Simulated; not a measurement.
Cell and atoms of amorphous Si24O48 on hcp Ti (0001): The frame is taken from a snapshot of dynamics held at 1200 K (mean kinetic temperature of the stretch 1209 K), run with the CHGNet potential and a short-range wall. O atoms were pushed apart under 1.9 Å during the dynamics, to hinder bonds among them. The film was packed at a set density and make-up, and crystal atoms are held in the hot stages. The stretch lasted under a few ps.

```
CELL_PARAMETERS angstrom
      8.81591     0.00000     0.00000
      0.00000    10.17974     0.00000
      0.00000     0.00000    21.42347
ATOMIC_POSITIONS crystal
  Ti 0.24715 0.10735 0.98783
  Ti 0.97647 0.29746 0.01145
  Ti 0.24218 0.49261 0.00686
  Ti 0.05549 0.81429 0.97106
  Ti 0.54125 0.03897 0.01303
  Ti 0.28346 0.31330 0.92146
  Ti 0.51731 0.61710 0.98576
  Ti 0.32946 0.80781 0.01487
  Ti 0.86919 0.00142 0.00606
  Ti 0.62346 0.32146 0.97614
  Ti 0.86904 0.51567 0.96772
  Ti 0.71515 0.75720 0.02142
  Ti 0.00000 0.16666 0.12257
  Ti 0.16667 0.41667 0.12257
  Ti 0.00000 0.66667 0.12257
  Ti 0.16667 0.91666 0.12257
  Ti 0.33333 0.16666 0.12257
  Ti 0.50001 0.41667 0.12257
  Ti 0.33333 0.66667 0.12257
  Ti 0.50001 0.91666 0.12257
  Ti 0.66667 0.16666 0.12257
  Ti 0.83333 0.41667 0.12257
  Ti 0.66667 0.66667 0.12257
  Ti 0.83333 0.91666 0.12257
  Ti 0.16667 0.08333 0.23113
  Ti 0.00000 0.33333 0.23113
  Ti 0.16667 0.58334 0.23113
  Ti 0.00000 0.83333 0.23113
  Ti 0.50001 0.08333 0.23113
  Ti 0.33333 0.33333 0.23113
  Ti 0.50001 0.58334 0.23113
  Ti 0.33333 0.83333 0.23113
  Ti 0.83333 0.08333 0.23113
  Ti 0.66667 0.33333 0.23113
  Ti 0.83333 0.58334 0.23113
  Ti 0.66667 0.83333 0.23113
  Ti 0.95953 0.16212 0.34460
  Ti 0.09496 0.41559 0.37713
  Ti 0.01359 0.65227 0.35361
  Ti 0.17777 0.93583 0.33298
  Ti 0.37262 0.17760 0.36713
  Ti 0.51706 0.42061 0.40154
  Ti 0.31008 0.65932 0.34128
  Ti 0.47588 0.90362 0.36035
  Ti 0.67695 0.11005 0.38552
  Ti 0.77758 0.38740 0.35738
  Ti 0.67361 0.66710 0.36365
  Ti 0.88847 0.88298 0.39420
  Si 0.70344 0.88764 0.49278
  Si 0.61911 0.75839 0.90650
  Si 0.18654 0.84175 0.46908
  Si 0.11158 0.33389 0.60513
  Si 0.54414 0.01796 0.71974
  Si 0.31175 0.27706 0.49545
  Si 0.08733 0.05270 0.55005
  Si 0.69503 0.53480 0.51514
  Si 0.64987 0.27808 0.68292
  Si 0.34523 0.85207 0.90890
  Si 0.91072 0.38693 0.76643
  Si 0.27631 0.04027 0.47728
  Si 0.58693 0.71692 0.59976
  Si 0.16236 0.40980 0.74078
  Si 0.29484 0.81430 0.65459
  Si 0.74774 0.90924 0.83450
  Si 0.80206 0.19633 0.49608
  Si 0.93303 0.60010 0.54390
  Si 0.39609 0.26638 0.79792
  Si 0.32049 0.67841 0.79053
  Si 0.03008 0.86974 0.61955
  Si 0.85585 0.18056 0.88239
  Si 0.68451 0.64986 0.78587
  Si 0.53841 0.35998 0.53294
  O  0.19169 0.16120 0.90475
  O  0.05242 0.73809 0.42398
  O  0.32001 0.79334 0.40582
  O  0.62881 0.79769 0.43055
  O  0.07077 0.17768 0.60519
  O  0.49722 0.64324 0.79770
  O  0.82414 0.32069 0.70381
  O  0.58224 0.31340 0.61544
  O  0.45538 0.45724 0.03094
  O  0.32129 0.00224 0.05989
  O  0.29077 0.32370 0.42164
  O  0.80417 0.17795 0.95875
  O  0.08289 0.96459 0.00963
  O  0.78158 0.49174 0.79480
  O  0.69512 0.61491 0.92666
  O  0.49473 0.32248 0.74054
  O  0.02802 0.49925 0.28356
  O  0.31454 0.48758 0.29776
  O  0.24916 0.53811 0.77142
  O  0.22729 0.37766 0.54498
  O  0.00497 0.47719 0.05762
  O  0.57350 0.84902 0.54500
  O  0.10708 0.65367 0.99154
  O  0.20106 0.41694 0.66209
  O  0.90019 0.78302 0.06315
  O  0.97235 0.73533 0.57641
  O  0.71255 0.52941 0.29639
  O  0.82394 0.98909 0.32612
  O  0.54286 0.04812 0.32452
  O  0.97855 0.44727 0.58794
  O  0.02822 0.42414 0.94174
  O  0.52638 0.74150 0.06158
  O  0.21932 0.28160 0.78067
  O  0.64250 0.55871 0.43741
  O  0.60523 0.26406 0.35641
  O  0.62177 0.99484 0.79130
  O  0.66069 0.11158 0.68712
  O  0.54386 0.77560 0.29830
  O  0.64585 0.10478 0.48153
  O  0.17339 0.13890 0.33833
  O  0.43228 0.34100 0.86102
  O  0.14378 0.21441 0.05596
  O  0.28644 0.74040 0.85749
  O  0.92404 0.07435 0.50417
  O  0.67934 0.91943 0.97181
  O  0.84669 0.01900 0.86806
  O  0.27642 0.78121 0.73061
  O  0.40477 0.69737 0.61691
```

Calculation: PBE, scalar-relativistic without spin-orbit coupling (plane waves to 420 eV, PAW). Sampling: a 2×2×1 Γ-centred mesh; Fermi-Dirac width 0.1 eV; no spin polarisation.

Task: What static pressure (without the ions' kinetic part) does the frame have on this sampling and cutoff?

Result: 1.27 GPa

Task: Predict the force on each atom.

Result: 
```csv
atom,Fx,Fy,Fz
Ti1,-1.13,-0.54,-0.12
Ti2,-0.73,-0.55,-0.51
Ti3,-0.76,1.19,1.10
Ti4,-0.20,-2.71,-1.98
Ti5,-0.62,0.36,-0.54
Ti6,-1.18,0.81,-1.75
Ti7,-1.23,-2.91,0.89
Ti8,-0.39,0.30,2.17
Ti9,-1.51,1.32,0.46
Ti10,-0.21,-0.47,1.73
Ti11,-1.04,1.73,1.11
Ti12,1.75,2.14,-2.60
Ti13,-0.70,-0.91,1.30
Ti14,-0.59,-0.26,0.77
Ti15,0.65,-0.62,-0.55
Ti16,0.05,0.05,-0.11
Ti17,0.08,-0.25,-0.58
Ti18,0.01,-0.21,-1.20
Ti19,0.34,0.00,0.38
Ti20,-0.27,-0.20,-0.14
Ti21,0.64,0.19,-0.08
Ti22,0.19,-0.14,-0.33
Ti23,-0.38,-1.14,2.87
Ti24,-0.48,1.02,2.45
Ti25,0.08,0.55,-0.49
Ti26,-0.39,0.17,0.16
Ti27,0.99,0.65,-1.17
Ti28,0.22,0.08,0.09
Ti29,-0.41,0.08,0.62
Ti30,0.21,0.69,0.42
Ti31,-0.07,-0.08,0.86
Ti32,0.09,-0.12,-0.04
Ti33,0.12,-0.05,0.17
Ti34,-0.04,0.01,0.00
Ti35,1.61,0.51,-1.40
Ti36,1.10,0.40,-0.95
Ti37,0.67,-0.55,-0.09
Ti38,1.01,-0.19,-1.46
Ti39,-1.36,-0.61,-1.44
Ti40,0.66,0.09,1.92
Ti41,0.30,-1.14,-1.29
Ti42,-1.46,0.74,0.97
Ti43,1.03,-0.66,-0.09
Ti44,-1.27,-2.37,1.97
Ti45,1.58,-0.96,1.96
Ti46,1.40,-0.13,-0.23
Ti47,-0.36,0.02,-0.15
Ti48,0.26,0.00,-0.16
Si49,-0.69,-0.17,-0.80
Si50,-0.50,3.37,-1.31
Si51,-0.26,-2.80,-1.27
Si52,-0.11,3.61,-1.48
Si53,-2.32,-1.81,1.87
Si54,0.70,-1.17,0.86
Si55,-1.72,-0.15,0.24
Si56,-1.82,0.37,-0.02
Si57,-2.00,-0.99,1.36
Si58,1.05,0.03,-0.27
Si59,-2.87,-0.03,0.47
Si60,1.82,2.55,-0.24
Si61,0.47,0.77,-0.93
Si62,1.04,1.51,-1.59
Si63,0.58,-0.41,0.10
Si64,-1.37,-1.83,-1.59
Si65,-0.60,1.18,-0.75
Si66,1.66,-3.65,0.35
Si67,2.19,-2.63,-1.75
Si68,-0.43,0.74,-2.32
Si69,0.35,-0.20,-0.05
Si70,-0.06,0.97,-0.92
Si71,0.58,-0.91,-0.63
Si72,2.41,-0.90,1.88
O73,-0.41,-0.07,0.39
O74,-0.31,1.55,1.69
O75,-0.87,0.62,0.21
O76,0.35,1.27,-1.47
O77,0.48,0.68,-0.07
O78,2.35,-0.56,-0.45
O79,-0.60,0.32,0.13
O80,-0.26,0.85,-1.23
O81,0.18,-0.61,-0.07
O82,2.22,-0.94,1.42
O83,-0.46,1.92,-1.20
O84,0.46,0.23,0.70
O85,0.53,2.35,0.53
O86,0.10,1.17,-0.23
O87,1.29,-0.89,-0.30
O88,3.19,0.06,-2.82
O89,-2.05,-0.79,1.57
O90,0.88,-0.30,-0.83
O91,-1.28,-0.68,0.10
O92,-0.67,-1.17,-0.02
O93,-0.46,-0.47,0.72
O94,0.55,-0.40,1.13
O95,1.10,-0.81,-0.35
O96,-0.77,-1.89,2.25
O97,1.47,0.61,-0.13
O98,0.11,0.51,0.86
O99,-1.78,-1.07,0.07
O100,-0.20,0.79,0.13
O101,-0.59,1.86,-2.84
O102,-0.97,1.17,-0.64
O103,2.05,-1.41,-1.10
O104,-3.43,-0.28,1.11
O105,-1.42,0.23,-0.74
O106,0.70,-1.14,0.55
O107,-2.10,2.96,0.20
O108,0.49,-1.02,0.02
O109,1.38,2.94,-1.32
O110,-0.77,-1.62,0.20
O111,0.29,-1.28,-0.93
O112,-0.23,-0.95,-0.45
O113,1.06,0.87,1.88
O114,0.96,0.10,1.46
O115,-1.77,-0.03,-0.68
O116,1.72,0.06,1.62
O117,0.29,0.91,-0.15
O118,1.53,1.64,1.05
O119,0.49,-1.03,0.92
O120,-1.21,0.95,1.00
```
(forces in eV/Å)
